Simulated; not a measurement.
CrN (R-3m, No. 166; start mp-1232560) was calculated with PBEsol (PAW).

Numerical settings: plane-wave cutoff 520 eV, 22×22×22 k mesh, Fermi–Dirac smearing 0.05 eV, antiferromagnetic order (the two Cr moments opposed), scalar-relativistic PAW data made under PBE.

Cell (relaxed with PBEsol):

```xyz
4
Lattice="1.4852 0.8575 4.4271 -1.4852 0.8575 4.4271 0.0000 -1.7150 4.4271" Properties=species:S:1:pos:R:3 pbc="T T T"
Cr     0.0000     0.0000     6.6406
Cr     0.0000     0.0000     0.0000
N      0.0000     0.0000     9.9609
N      0.0000     0.0000     3.3203
```

### Question
Give the computed magnetic moment (largest site, within a sphere).

### Answer

- magnetic moment (largest site, within a sphere) = 2.01 μB

The run finds no gap.

Note: the magnetic order was assumed, not searched for or taken from measurement.

Moments are spin moments.

Static lattice: no zero-point or thermal effects.

A start named mp-… is a Materials Project structure, which can be a computed phase never made.
